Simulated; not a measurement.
Starting structure for Sn on the 1x1 (111) surface of fcc Pt, one in a 2x2 cell, started at the site 'hollow Pt-Pt-Pt over Pt at depth 2.3 Å'.

```
CELL_PARAMETERS angstrom
      5.61443     0.00000     0.00000
     -2.80721     4.86224     0.00000
      0.00000     0.00000    26.00000
ATOMIC_POSITIONS crystal
  Pt 0.16667 0.33333 0.36788
  Pt 0.16667 0.83333 0.36788
  Pt 0.66667 0.33333 0.36788
  Pt 0.66667 0.83333 0.36788
  Pt 0.33333 0.16667 0.45641
  Pt 0.33333 0.66667 0.45641
  Pt 0.83333 0.16667 0.45641
  Pt 0.83333 0.66667 0.45641
  Pt 0.00000 0.00000 0.54359
  Pt 0.00000 0.50000 0.54359
  Pt 0.50000 0.00000 0.54359
  Pt 0.50000 0.50000 0.54359
  Pt 0.16667 0.33333 0.63212
  Pt 0.16667 0.83333 0.63212
  Pt 0.66667 0.33333 0.63212
  Pt 0.66667 0.83333 0.63212
  Sn 0.50000 0.50000 0.72135
```

These are PBE (plane waves to 420 eV, PAW) values and carry that method's errors.

Set-up: 17 atoms, 6.9 Å thick at the start under the adsorbate (thin: gaps and levels are the slab's own); mesh 6x6x1; 0.1 eV smearing; dipole correction on; 8 atoms held, the rest relaxed; held to the start's symmetry, so lower structures may exist; no spin, no spin-orbit, no U, no dispersion correction. Held atoms (counted from 1): 1, 2, 3, 4, 5, 6, 7, 8.

### Question
Which atoms move most when this structure relaxes, how far, and what energy is gained?

### Answer
the energy falls by 0.25 eV. At the end it is bonded to 3 Pt. In PBE it is, or lies within 0.03 eV of, the lowest of the starts that converged. Moves over a fifth of the largest (Å, atoms counted from 1):

```tsv
atom	Δx	Δy	Δz
Sn17	0.00	0.00	-0.15
Pt13	-0.03	-0.02	0.08
Pt15	0.03	-0.02	0.08
Pt16	0.00	0.03	0.08
```

Path of the relaxation:

```csv
step,E − E_final (eV),largest force component (eV/Å)
1,0.247,1.790
2,0.013,0.530
3,0.001,0.117
4,0.000,0.007
```
